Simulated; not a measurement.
Starting structure for a constructed model of the (111)A surface of zinc-blende AlP, Al-terminated, 2x2 Mg adatom at T4 (bottom of the slab: 3 H on 4 bottom sites).

```yaml
crystal:
  lattice:
    - [7.78987, 0.00000, 0.00000]
    - [-3.89494, 6.74623, 0.00000]
    - [0.00000, 0.00000, 33.00000]
  atoms:
    - { symbol: P, position: [0.00000, 0.00000, 0.28999] }
    - { symbol: P, position: [0.50000, 0.00000, 0.28999] }
    - { symbol: P, position: [0.00000, 0.50000, 0.28999] }
    - { symbol: P, position: [0.50000, 0.50000, 0.28999] }
    - { symbol: Al, position: [0.33333, 0.16667, 0.31408] }
    - { symbol: Al, position: [0.83333, 0.16667, 0.31408] }
    - { symbol: Al, position: [0.33333, 0.66667, 0.31408] }
    - { symbol: Al, position: [0.83333, 0.66667, 0.31408] }
    - { symbol: P, position: [0.33333, 0.16667, 0.38636] }
    - { symbol: P, position: [0.83333, 0.16667, 0.38636] }
    - { symbol: P, position: [0.33333, 0.66667, 0.38636] }
    - { symbol: P, position: [0.83333, 0.66667, 0.38636] }
    - { symbol: Al, position: [0.16667, 0.33333, 0.41045] }
    - { symbol: Al, position: [0.66667, 0.33333, 0.41045] }
    - { symbol: Al, position: [0.16667, 0.83333, 0.41045] }
    - { symbol: Al, position: [0.66667, 0.83333, 0.41045] }
    - { symbol: P, position: [0.16667, 0.33333, 0.48273] }
    - { symbol: P, position: [0.66667, 0.33333, 0.48273] }
    - { symbol: P, position: [0.16667, 0.83333, 0.48273] }
    - { symbol: P, position: [0.66667, 0.83333, 0.48273] }
    - { symbol: Al, position: [0.00000, 0.00000, 0.50682] }
    - { symbol: Al, position: [0.50000, 0.00000, 0.50682] }
    - { symbol: Al, position: [0.00000, 0.50000, 0.50682] }
    - { symbol: Al, position: [0.50000, 0.50000, 0.50682] }
    - { symbol: P, position: [0.00000, 0.00000, 0.57910] }
    - { symbol: P, position: [0.50000, 0.00000, 0.57910] }
    - { symbol: P, position: [0.00000, 0.50000, 0.57910] }
    - { symbol: P, position: [0.50000, 0.50000, 0.57910] }
    - { symbol: Al, position: [0.33333, 0.16667, 0.60319] }
    - { symbol: Al, position: [0.83333, 0.16667, 0.60319] }
    - { symbol: Al, position: [0.33333, 0.66667, 0.60319] }
    - { symbol: Al, position: [0.83333, 0.66667, 0.60319] }
    - { symbol: P, position: [0.33333, 0.16667, 0.67547] }
    - { symbol: P, position: [0.83333, 0.16667, 0.67547] }
    - { symbol: P, position: [0.33333, 0.66667, 0.67547] }
    - { symbol: P, position: [0.83333, 0.66667, 0.67547] }
    - { symbol: Al, position: [0.16667, 0.33333, 0.69956] }
    - { symbol: Al, position: [0.66667, 0.33333, 0.69956] }
    - { symbol: Al, position: [0.16667, 0.83333, 0.69956] }
    - { symbol: Al, position: [0.66667, 0.83333, 0.69956] }
    - { symbol: H, position: [0.00000, 0.00000, 0.24635] }
    - { symbol: H, position: [0.50000, 0.00000, 0.24635] }
    - { symbol: H, position: [0.00000, 0.50000, 0.24635] }
    - { symbol: Mg, position: [0.33333, 0.16667, 0.75365] }
```

Level of theory: PBE (plane waves to 420 eV, PAW).

Set-up: 44 atoms, 16.7 Å thick at the start with caps and adatoms; mesh 3x3x1; 0.025 eV smearing; dipole correction on; 8 atoms held, the rest relaxed; symmetry of the start imposed; spin-polarised, no spin-orbit, no U. Held atoms (counted from 1): 9, 10, 11, 12, 13, 14, 15, 16.

Task: Which atoms move most when this structure relaxes, how far, and what energy is gained?

Result: the energy falls by 1.09 eV. In PBE it is, or lies within 0.01 eV a 1x1 cell of, the lowest of the 2 structures of its composition computed so far; subsurface sites and larger cells were not tried. Moves over a fifth of the largest (Å, atoms counted from 1):

| atom | Δx | Δy | Δz |
|---|---|---|---|
| Al40 | 0.00 | 0.03 | -0.50 |
| P4 | 0.00 | 0.00 | -0.27 |
| Al39 | 0.00 | 0.08 | 0.26 |
| P33 | 0.00 | -0.10 | -0.21 |
| Mg44 | 0.00 | -0.05 | 0.21 |
| Al37 | 0.18 | -0.02 | 0.05 |
| Al38 | -0.18 | -0.02 | 0.05 |
| P34 | 0.00 | 0.11 | 0.13 |
| Al5 | 0.00 | 0.16 | -0.01 |
| Al7 | 0.14 | -0.08 | -0.01 |
| Al8 | -0.14 | -0.08 | -0.01 |
| H41 | -0.02 | 0.01 | 0.15 |
| H42 | 0.02 | 0.01 | 0.15 |
| H43 | 0.00 | -0.03 | 0.15 |
| P1 | 0.02 | -0.01 | 0.13 |
| P2 | -0.02 | -0.01 | 0.13 |
| Al29 | 0.00 | -0.02 | -0.13 |
| P3 | 0.00 | 0.03 | 0.13 |

Path of the relaxation:

| step | E − E_final (eV) |
|---|---|
| 1 | 1.090 |
| 3 | 0.410 |
| 5 | 0.128 |
| 7 | 0.052 |
| 8 | 0.036 |
| 10 | 0.017 |
| 13 | 0.001 |
| 15 | 0.000 |
